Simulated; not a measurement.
A structure of (AlN)10/(GaN)2 wurtzite (0001) superlattice on AlN off equilibrium:

```yaml
crystal:
  lattice:
    - [3.13020, 0.00000, 0.00000]
    - [-1.56510, 2.71083, 0.00000]
    - [0.00000, 0.00000, 30.43313]
  atoms:
    - { symbol: Al, position: [0.33333, 0.66667, 0.00000] }
    - { symbol: N, position: [0.33333, 0.66667, 0.06200] }
    - { symbol: Al, position: [0.66667, 0.33333, 0.08245] }
    - { symbol: N, position: [0.66667, 0.33333, 0.14445] }
    - { symbol: Al, position: [0.33333, 0.66667, 0.16490] }
    - { symbol: N, position: [0.33333, 0.66667, 0.22690] }
    - { symbol: Al, position: [0.66667, 0.33333, 0.24735] }
    - { symbol: N, position: [0.66667, 0.33333, 0.30935] }
    - { symbol: Al, position: [0.33333, 0.66667, 0.32980] }
    - { symbol: N, position: [0.33333, 0.66667, 0.39180] }
    - { symbol: Al, position: [0.66667, 0.33333, 0.41225] }
    - { symbol: N, position: [0.66667, 0.33333, 0.47425] }
    - { symbol: Al, position: [0.33333, 0.66667, 0.49470] }
    - { symbol: N, position: [0.33333, 0.66667, 0.55671] }
    - { symbol: Al, position: [0.66667, 0.33333, 0.57715] }
    - { symbol: N, position: [0.66667, 0.33333, 0.63916] }
    - { symbol: Al, position: [0.33333, 0.66667, 0.65960] }
    - { symbol: N, position: [0.33333, 0.66667, 0.72161] }
    - { symbol: Al, position: [0.66667, 0.33333, 0.74205] }
    - { symbol: N, position: [0.66667, 0.33333, 0.80406] }
    - { symbol: Ga, position: [0.33333, 0.66667, 0.82582] }
    - { symbol: N, position: [0.33333, 0.66667, 0.89180] }
    - { symbol: Ga, position: [0.66667, 0.33333, 0.91357] }
    - { symbol: N, position: [0.66667, 0.33333, 0.97955] }
```

Method: PBE (plane waves to 420 eV, PAW). No spin–orbit coupling. Its k-point mesh 9×9×1, Fermi–Dirac width 0.01 eV.

Problem. What forces act on the atoms (eV/Å, in the order given), and what is the pressure?

Solution. 
```csv
atom,Fx,Fy,Fz
Al1,0.000,0.000,-0.614
N2,0.000,0.000,0.404
Al3,0.000,0.000,-0.389
N4,0.000,0.000,0.387
Al5,0.000,0.000,-0.387
N6,0.000,0.000,0.386
Al7,0.000,0.000,-0.386
N8,0.000,0.000,0.386
Al9,0.000,0.000,-0.386
N10,0.000,0.000,0.386
Al11,0.000,0.000,-0.386
N12,0.000,0.000,0.386
Al13,0.000,0.000,-0.386
N14,0.000,0.000,0.386
Al15,0.000,0.000,-0.386
N16,0.000,0.000,0.385
Al17,0.000,0.000,-0.385
N18,0.000,0.000,0.399
Al19,0.000,0.000,-0.458
N20,0.000,0.000,-0.119
Ga21,0.000,0.000,0.798
N22,0.000,0.000,-0.594
Ga23,0.000,0.000,0.572
N24,0.000,0.000,-0.001
```

Pressure: 1.46 GPa.
